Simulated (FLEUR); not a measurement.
FLEUR run on HfS₂ (P1, 3 atoms in the cell): self-consistent single point.

Method: FLEUR with PBE, all-electron FLAPW (FLEUR), scalar-relativistic valence.

The change in words: atoms moved at random. Reference geometry:
```xyz
3
Lattice="3.6171 0.0000 0.0000 -1.8085 3.1325 0.0000 0.0000 0.0000 6.0180" Properties=species:S:1:pos:R:3 pbc="T T T"
Hf     0.0000     0.0000     0.0000
S      1.8085     1.0442     4.5975
S      0.0000     2.0883     1.4206
```

Reference input (self-consistent single point, DFT, PBE, all-electron FLAPW (FLEUR), scalar-relativistic valence): Kmax = 4.5 1/bohr; GmaxXC = 13.5 1/bohr; xcFunctional = pbe; jspins = 1; l_soc = F; mode = hist; fermiSmearingEnergy = 0.0001 Htr; mesh (inpgen div1-3) = 7 7 4; inpgen gamma flag = true; Gmax = 13.5 1/bohr; numbands = 0; maxIterBroyd = 99. This run's input differs from it in these lines:

```diff
@@ -10,5 +10,5 @@
 3
-72 0.0000000000 0.0000000000 -0.0000000000
-16 0.6666666667 0.3333333333 0.7639500000
-16 0.3333333333 0.6666666667 0.2360500000
+72 -0.0023440000 0.0008290000 0.0022930000
+16 0.6740450000 0.3340220000 0.7635980000
+16 0.3282990000 0.6651490000 0.2341080000
 
@@ -79,3 +79,3 @@
       <atomGroup species="Hafnium (Hf)">
-         <relPos label="                   1">.0000000000 .0000000000 .0000000000</relPos>
+         <relPos label="                   1">-.0023440000 .0008290000 .0022930000</relPos>
          <force calculate="T" relaxXYZ="TTT"/>
@@ -83,4 +83,7 @@
       <atomGroup species="Sulfur (S)">
-         <relPos label="                   2">-1.000/3.000 1.000/3.000 -.2360500000</relPos>
-         <relPos label="                   3">1.000/3.000 -1.000/3.000 .2360500000</relPos>
+         <relPos label="                   2">-.3259550000 .3340220000 -.2364020000</relPos>
+         <force calculate="T" relaxXYZ="TTT"/>
+      </atomGroup>
+      <atomGroup species="Sulfur (S)">
+         <relPos label="                   3">.3282990000 -.3348510000 .2341080000</relPos>
          <force calculate="T" relaxXYZ="TTT"/>
```

Output, abridged:

```
 Iteration:     1   Distance:      10.79244264 me/bohr^3
 Iteration:     2   Distance:       9.66574294 me/bohr^3
 Iteration:     3   Distance:       4.99337974 me/bohr^3
 Iteration:     4   Distance:       3.09671492 me/bohr^3
 Iteration:     5   Distance:       2.13597944 me/bohr^3
   [... 10 lines left out ...]
 Iteration:    16   Distance:       0.00013757 me/bohr^3
 Iteration:    17   Distance:       0.00001591 me/bohr^3
 Iteration:    18   Distance:       0.00001753 me/bohr^3
 Iteration:    19   Distance:       0.00000422 me/bohr^3
 Reset of history
 Run finished successfully
 Stop message:
   Structural relaxation: new displacements generated

[file out, last iteration]
             iter=     20
[...]
          total density-effective poten   -2.7378393997E+04
          total charge density-energy d   -3.6127686090E+02
 Updated energy parameters for spin:           1
[...]
 fermi energy and band-weighting factors:

[...]
FERMIE:
          first approx. to ef    (T=0)  :   0.209016 htr   (energy of the highest occ. eigenvalue)
          number of occ. states  (T=0)  :       1881
          first approx. to seigv (T=0)  : -12.237625 htr
          sum of weights of occ. states :  19.000000
          sum of semicore charge        :   0.000000 e
FERHIS:  Fermi-Energy by histogram:
          bandgap                     :   0.044096 htr
   [... lines left out ...]
          charge neutrality (T=0)     :   0.000000    (zero if the highest occ. eigenvalue is "entirely" occupied)
 Direct bandgap for spin            1 :    7.0241145528199517E-002  Htr
 ---->    free energy=                    -15896.4016912441 htr
   [... lines left out ...]
 TOTAL FORCE FOR ATOM TYPE=  1  X= -0.019   Y=  0.005   Z=  0.026
                       FX_TOT= 0.001114 FY_TOT=-0.000561 FZ_TOT=-0.006420
 TOTAL FORCE FOR ATOM TYPE=  2  X= -3.370   Y=  1.977   Z= -2.688
                       FX_TOT=-0.003883 FY_TOT=-0.000246 FZ_TOT=-0.007147
 TOTAL FORCE FOR ATOM TYPE=  3  X=  3.388   Y= -1.982   Z=  2.662
                       FX_TOT= 0.002766 FY_TOT= 0.000809 FZ_TOT= 0.013572
```

The run converged in 19 iterations. FLEUR gives forces in its relaxation mode, with a further iteration, so its stop message speaks of a relaxation. Against the reference run the free energy goes up by 4.1 meV/atom and the gap on the mesh hardly changes (1.210 to 1.200 eV).

The starting cell comes from a database of computed structures (which also holds hypothetical and non-ambient phases and stackings), without a prior relaxation at this level. Its lattice was rescaled by a random factor within 2.5 % of one. For this run, on top of that: atoms moved at random. Spin-orbit coupling is off. Values depend on the basis (sphere radii, cutoffs, local orbitals), which need not be converged.

Cost on one core of a shared machine: roughly 10 min.
